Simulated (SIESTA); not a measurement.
SIESTA run on CoPdO2 (R-3m, 4 atoms in the cell): self-consistent single point.

Computed with GGA PBEsol+U, numerical atomic orbitals DZP, PseudoDojo PBEsol standard norm-conserving potentials (rewritten from UPF to PSML) run with SIESTA 5.4.2.

```
CELL_PARAMETERS angstrom
      1.41179     0.81510     5.87496
     -1.41179     0.81510     5.87496
      0.00000    -1.63019     5.87496
ATOMIC_POSITIONS crystal
  Co 0.50000 0.50000 0.50000
  Pd 0.00000 0.00000 0.00000
  O  0.88753 0.88753 0.88753
  O  0.11247 0.11247 0.11247
```
Moments meant for the start (each program seeds them in its own way; μB, in the order of the atoms Co Pd O O): 3.0 0.0 0.0 0.0.

Reference input (self-consistent single point, DFT, GGA PBEsol+U, numerical atomic orbitals DZP, PseudoDojo PBEsol standard norm-conserving potentials (rewritten from UPF to PSML)): XC.functional = GGA; XC.authors = PBEsol; potentials = PseudoDojo PBEsol standard; PAO.BasisSize = DZP; PAO.EnergyShift = 0.005 Ry; MeshCutoff = 350 Ry; kgrid.MonkhorstPack = 7 7 7; OccupationFunction = MP; OccupationMPOrder = 1; ElectronicTemperature = 136 meV; Spin = polarized; DM.InitSpin = [1 +3.00, 2 +0.00, 3 +0.00, 4 +0.00]. This run's input differs from it in these lines:

```diff
@@ -59,3 +59,6 @@
 SCF.Mixer.History            6
-SCF.DM.Tolerance             1.0E-04
+SCF.DM.Converge              false
+SCF.H.Converge               false
+SCF.FreeE.Converge           true
+SCF.FreeE.Tolerance          1.0E-02 eV
 Diag.ParallelOverK           true
```

The program printed (abridged):

```
        iscf     Eharris(eV)        E_KS(eV)     FreeEng(eV)     dDmax    Ef(eV) dHmax(eV)
   scf:    1    -8589.539905    -8682.194717    -8682.193463  0.791234 -3.485993 41.944260
     spin moment: {S} , |S| = {        0.0        0.0    4.97680 }     4.97680
   scf:    2    -8707.114681    -8714.636691    -8714.636676  0.517027 -4.930565  9.365243
     spin moment: {S} , |S| = {        0.0        0.0    3.40465 }     3.40465
   scf:    3    -8717.880773    -8717.231797    -8717.231866  0.080660 -4.898161  6.544163
     spin moment: {S} , |S| = {        0.0        0.0    3.57410 }     3.57410
   [... lines left out ...]
hubbard_term: recalculating local occupations    2
hubbard_term: maximum change in local occup.    0.350172
hubbard_term: recalculating Hamiltonian
   scf:   10    -8718.646827    -8718.639813    -8718.635342  0.009069 -5.143541  1.030889
     spin moment: {S} , |S| = {        0.0        0.0    3.46388 }     3.46388
hubbard_term: recalculating local occupations    3
hubbard_term: maximum change in local occup.    0.002452
hubbard_term: recalculating Hamiltonian
   scf:   11    -8718.646991    -8718.643423    -8718.638864  0.002781 -5.145013  1.043927
     spin moment: {S} , |S| = {        0.0        0.0    3.45320 }     3.45320
SCF Convergence by FreeE criterion
|FreeE_i-FreeE_(i-1)| (eV) <     0.01000000
max |DM_out - DM_in|         :     0.0027807865
max |H_out - H_in|      (eV) :     1.0439267689
SCF cycle converged after 11 iterations

Using DM_out to compute the final energy and forces

siesta: E_KS(eV) =            -8718.6434

siesta: E_KS - E_eggbox =     -8718.6434

siesta: Atomic forces (eV/Ang):
     1    0.000000    0.000000    0.000000
     2   -0.000000   -0.000000   -0.000000
     3    0.000000   -0.000002    2.560725
     4   -0.000000    0.000002   -2.560725
   Tot    0.000000    0.000000    0.000000
   Max    2.560725
   Res    1.045412    sqrt( Sum f_i^2 / 3N )
   Max    2.560725    constrained

Stress tensor Voigt[x,y,z,yz,xz,xy] (kbar):     -228.13     -228.13     -276.92       -0.00        0.00        0.00
   [... lines left out ...]
siesta: FreeEng =     -8718.638864
siesta: Cell volume =         40.563492 Ang**3
siesta:         244.39026377       -216.15632760  kBar
   [... lines left out ...]
              0.005   0.008   0.007   0.008   0.005

mulliken: Qtot =       21.773

Mulliken Atomic Populations:
Atom #   charge [q] valence [e]      Sz [e]  Species
     1     1.173968   15.826032    2.984331  Co
     2     0.266369   17.733631   -0.111554  Pd
     3    -0.720169    6.720169    0.290210  O
     4    -0.720169    6.720169    0.290210  O
 Total     0.000000                3.453196
```

The run stopped after 11 iterations, when the free energy changed by less than 0.01 eV in one step. It had not reached self-consistency: the Hamiltonian's largest residual was still about 1 eV. The reference run, from the same start, went on for 144 iterations and ended almost without moments. Against the reference run the free energy rises by 402 meV/atom, the pressure goes from 2.21 to 24.44 GPa, the largest force goes from 0.026 to 2.561 eV/Å and the size of the net moment goes from 0.02 to 0.86 μB/atom.

The starting cell comes from a database of computed structures (which also holds hypothetical and non-ambient phases and stackings), without a prior relaxation at this level. Its lattice was rescaled by a random factor within 2.5 % of one. With one magnetic atom in the cell only a parallel order is possible. With U or open f shells several self-consistent states can exist. Values carry the incompleteness of an atom-centred basis. The pressure of about 24 GPa and the forces above 1 eV/Å belong to the unconverged magnetic state at which this run stopped, not to the geometry: the reference run has the same cell and atomic positions.

Cost on one core of a shared machine: roughly 2 min.
